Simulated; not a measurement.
**AlB2-type ErSi₂ (structure not from a measured cell)**

Computed with PBEsol (plane waves, PAW).

Numerical settings: plane-wave cutoff 500 eV, 12×12×10 k mesh (along the axes of the cell as run), Fermi–Dirac smearing 0.05 eV, spin-polarised start, scalar-relativistic PAW data made under PBE.

Cell: relaxed at this level.

| Quantity | Value |
|---|---|
| volume per atom | 17.87 Å³/atom |
| magnetic moment (largest site, within a sphere) | 2.41 μB |
| lattice constant a | 4.007 Å |
| lattice parameter c | 3.856 Å |
| band gap | zero (no gap) |

Note: every silicon site is filled here, while real erbium silicide of this type has silicon vacancies, so its lattice constants differ; the magnetic order was assumed to be ferromagnetic (one Er per cell), not searched for or taken from measurement; the relaxation could not lower the start's symmetry, so the cell can be a saddle point above a distorted one; the 4f shell is treated without U or exact exchange, so its levels and filling can be wrong.

Moments are spin moments.

Spin–orbit coupling is not included.

The computed numbers hold no vibrational or temperature effects.

Cost on a shared machine: very roughly 3 core-minutes.
